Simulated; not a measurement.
Start from Mg₃Sb₂ (space group P-3m1, No. 164; a = 4.5959 Å, c = 7.2716 Å).

(Cell as relaxed with PBE.)

Levels (PAW): PBE (420 eV, no spin-orbit coupling); r2SCAN (500 eV, no spin-orbit coupling).

Each level relaxes its own structure.

```tsv
base	PBE	r2SCAN
volume per atom	26.60 Å³	26.18 Å³
lattice parameter a	4.596 Å	4.567 Å
band gap	0.15 eV	0.61 eV
```

It is then changed as follows: cell and atoms relaxed at a pressure of 18 GPa.

```tsv
quantity	PBE	r2SCAN
c/a ratio	1.567	1.570
lattice parameter a	4.238 Å	4.232 Å
```

PBE's c/a ratio lies 0.0022 below r2SCAN's; PBE's lattice parameter a lies 0.006 Å above r2SCAN's (0.1 %). Neither level is exact; r2SCAN is the comparison here, not a measurement.

With Sb present, leaving out spin-orbit coupling can change the band edges. Load acts through the strain it causes; cell and atoms are relaxed under it. No phonon test of stability was made. No other phases were tried under pressure. The final runs are not spin-polarised. A zero or small gap of Mg3Sb2 and Mg3Sb2 under pressure 18 GPa can be the functional's error rather than a property of the material.
